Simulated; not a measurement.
We consider Ca₂ZnN₂ (I4/mmm, No. 139), described by r²SCAN+rVV10 (plane waves, PAW).

Run with plane-wave cutoff 500 eV, 16×16×16 k mesh, Fermi–Dirac smearing 0.05 eV, scalar-relativistic PAW data made under PBE.

Computed at the level's own relaxed cell.

Q: Estimate the equilibrium volume per atom, equilibrium lattice constant a, lattice parameter c and band gap that the calculation returns.

A: 
* **equilibrium volume per atom**: 15.78 Å³/atom
* **equilibrium lattice constant a**: 3.557 Å
* **lattice parameter c**: 12.478 Å
* **band gap**: 0.95 eV (on the SCF k mesh)

Measured, for comparison: band gap 1.6 eV (temperature not stated, not corrected to a static lattice; as tabulated in Kumar and Gautam (2023), arXiv:2209.12458). Computed (rounded) less measured: band gap -0.65 eV.

The computed numbers hold no vibrational or temperature effects.

Computing time: around 8 core-minutes (rough).
